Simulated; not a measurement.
Consider the energy change on adding H + OH to slab B from H2O (gas). Reaction: cell B + H2O (gas) → cell A. The sign is products less reactants.

Cell A: a slab of HfO2 (P2₁/c) cut along (1 1 -1), 39 atoms, oblique cell of 7.33 × 6.78 Å (44.6 Å²), symmetry P1 within 0.02 Å, 10.6 Å thick under 16 Å of vacuum, in-plane vectors held at the crystal's; planes from bottom to top: O | Hf4O4 | O3 | Hf4O8 | Hf4O7 | O | HO | H, its two faces unlike (dipole correction applied); no O missing against B; added, foreign or displaced atoms, above the top plane and within the planes: H bound to 1 O at 0.97 Å; H bound to 1 O at 0.98 Å; against B it holds H + OH more, on one face; spin state with PBE: run without spin, k-point mesh 4×4×1.
```yaml
crystal:
  lattice:
    - [7.33489, 0.00000, 0.00000]
    - [2.99960, 6.08400, 0.00000]
    - [0.00000, 0.00000, 26.19442]
  atoms:
    - { symbol: Hf, position: [0.15148, 0.12940, 0.36142] }
    - { symbol: Hf, position: [0.60007, 0.17701, 0.33824] }
    - { symbol: Hf, position: [0.04374, 0.68969, 0.34985] }
    - { symbol: Hf, position: [0.60281, 0.63684, 0.35812] }
    - { symbol: O, position: [0.58306, 0.36247, 0.39896] }
    - { symbol: O, position: [0.92384, 0.04314, 0.34067] }
    - { symbol: O, position: [0.61592, 0.42881, 0.30351] }
    - { symbol: O, position: [0.28736, 0.77757, 0.34848] }
    - { symbol: O, position: [0.93093, 0.45335, 0.38004] }
    - { symbol: O, position: [0.45714, 0.00577, 0.38728] }
    - { symbol: O, position: [0.25748, 0.34307, 0.32638] }
    - { symbol: O, position: [0.74751, 0.80765, 0.32153] }
    - { symbol: Hf, position: [0.52212, 0.42655, 0.47547] }
    - { symbol: Hf, position: [0.97080, 0.47321, 0.46152] }
    - { symbol: Hf, position: [0.42677, 0.98887, 0.46850] }
    - { symbol: Hf, position: [0.97301, 0.93952, 0.48959] }
    - { symbol: O, position: [0.94631, 0.67291, 0.52262] }
    - { symbol: O, position: [0.28358, 0.34856, 0.46533] }
    - { symbol: O, position: [0.00532, 0.74390, 0.42573] }
    - { symbol: O, position: [0.66316, 0.07154, 0.48012] }
    - { symbol: O, position: [0.30843, 0.75910, 0.49977] }
    - { symbol: O, position: [0.84025, 0.30331, 0.50804] }
    - { symbol: O, position: [0.63676, 0.65945, 0.44861] }
    - { symbol: O, position: [0.11164, 0.10600, 0.44015] }
    - { symbol: Hf, position: [0.90908, 0.72098, 0.60957] }
    - { symbol: Hf, position: [0.35070, 0.76712, 0.58188] }
    - { symbol: Hf, position: [0.79861, 0.29612, 0.58683] }
    - { symbol: Hf, position: [0.35796, 0.25542, 0.60496] }
    - { symbol: O, position: [0.35694, 0.97925, 0.64575] }
    - { symbol: O, position: [0.65942, 0.64174, 0.59521] }
    - { symbol: O, position: [0.36424, 0.05627, 0.54719] }
    - { symbol: O, position: [0.03254, 0.36842, 0.60885] }
    - { symbol: O, position: [0.66709, 0.12358, 0.62417] }
    - { symbol: O, position: [0.22405, 0.59968, 0.62475] }
    - { symbol: O, position: [0.01395, 0.96205, 0.57245] }
    - { symbol: O, position: [0.48817, 0.41755, 0.55627] }
    - { symbol: O, position: [0.82956, 0.73768, 0.68262] }
    - { symbol: H, position: [0.83264, 0.84251, 0.70716] }
    - { symbol: H, position: [0.48133, 0.89786, 0.66562] }
```

Cell B: a slab of HfO2 (P2₁/c) cut along (1 1 -1), 36 atoms, oblique cell of 7.33 × 6.78 Å (44.6 Å²), symmetry P-1 within 0.02 Å, 8.9 Å thick under 16 Å of vacuum, in-plane vectors held at the crystal's; planes from bottom to top: O | Hf4O4 | O3 | Hf4O8 | O3 | Hf4O4 | O; all atoms within 0.5 Å of the crystal's sites, in a cell too small to show a reconstruction; spin state with PBE: run without spin, k-point mesh 4×4×1.
```yaml
crystal:
  lattice:
    - [7.33489, 0.00000, 0.00000]
    - [2.99960, 6.08400, 0.00000]
    - [0.00000, 0.00000, 24.84363]
  atoms:
    - { symbol: Hf, position: [0.16120, 0.12740, 0.38052] }
    - { symbol: Hf, position: [0.60755, 0.17760, 0.35867] }
    - { symbol: Hf, position: [0.05152, 0.68891, 0.36903] }
    - { symbol: Hf, position: [0.60894, 0.63699, 0.37902] }
    - { symbol: O, position: [0.58450, 0.36648, 0.42262] }
    - { symbol: O, position: [0.93021, 0.04267, 0.36094] }
    - { symbol: O, position: [0.62483, 0.42707, 0.32163] }
    - { symbol: O, position: [0.29460, 0.77857, 0.36616] }
    - { symbol: O, position: [0.93979, 0.45019, 0.40085] }
    - { symbol: O, position: [0.46324, 0.00501, 0.40914] }
    - { symbol: O, position: [0.26546, 0.34169, 0.34418] }
    - { symbol: O, position: [0.75507, 0.80670, 0.34031] }
    - { symbol: Hf, position: [0.52694, 0.42843, 0.50469] }
    - { symbol: Hf, position: [0.97945, 0.46815, 0.48543] }
    - { symbol: Hf, position: [0.43863, 0.98471, 0.49531] }
    - { symbol: Hf, position: [0.98612, 0.94498, 0.51457] }
    - { symbol: O, position: [0.94784, 0.67536, 0.55091] }
    - { symbol: O, position: [0.29050, 0.34540, 0.49350] }
    - { symbol: O, position: [0.01773, 0.73777, 0.44909] }
    - { symbol: O, position: [0.67507, 0.06773, 0.50650] }
    - { symbol: O, position: [0.31755, 0.75487, 0.52662] }
    - { symbol: O, position: [0.84652, 0.30649, 0.53603] }
    - { symbol: O, position: [0.64802, 0.65827, 0.47338] }
    - { symbol: O, position: [0.11905, 0.10665, 0.46397] }
    - { symbol: Hf, position: [0.91404, 0.72422, 0.63097] }
    - { symbol: Hf, position: [0.35663, 0.77614, 0.62098] }
    - { symbol: Hf, position: [0.80437, 0.28573, 0.61948] }
    - { symbol: Hf, position: [0.35802, 0.23553, 0.64133] }
    - { symbol: O, position: [0.34074, 0.98606, 0.67837] }
    - { symbol: O, position: [0.67097, 0.63456, 0.63384] }
    - { symbol: O, position: [0.38107, 0.04665, 0.57738] }
    - { symbol: O, position: [0.03535, 0.37046, 0.63906] }
    - { symbol: O, position: [0.70011, 0.07144, 0.65582] }
    - { symbol: O, position: [0.21050, 0.60643, 0.65969] }
    - { symbol: O, position: [0.02578, 0.96294, 0.59915] }
    - { symbol: O, position: [0.50233, 0.40812, 0.59086] }
```

Reference: an isolated H2O molecule (singlet) in a box of 11 × 13 × 13 Å.

All numbers come from an electronic-structure code, plane waves with PAW, the program's default PAW set, cutoff 420 eV, 500 eV for r2SCAN. The structures are at rest with PBE, within the held lattices; other levels are single points on them. HSE06 runs on coarser k-point meshes, mended by the PBE difference between the two meshes. Neutral cells; Fermi-Dirac smearing of at most 0.05 eV in the solids, energies taken to zero width. The lattices are those relaxed with PBE, so at other levels the solids can be strained, which adds to the spread. Larger cells are relaxed from a start prepared with the learned potential CHGNet, on a coarser mesh till forces fall under 0.03 eV/Å, which some starts already meet. A dispersion term (D3(BJ), or D4 for r2SCAN) was computed beside these levels and is taken off wherever the name lacks it. The PAW files were made for PBE and serve at the other functionals too. Space groups of crystals are read within 0.01 Å. No zero-point or thermal terms. Cells are local rest points, mostly with their start's symmetry. The runs are scalar-relativistic, without spin-orbit coupling. Values are for these cell sizes.

Problem. Estimate the value that PBE returns for this input.

Solution. -1.08 eV, for cell B + H2O (gas) → cell A.

Problem. How does the value move with the functional?

Solution. 
| Level | value (eV) | less PBE |
|---|---|---|
| r2SCAN | -1.34 | -0.26 |
| HSE06 | -1.21 | -0.13 |

The levels shown span 0.26 eV, from r2SCAN (-1.34) to PBE (-1.08).
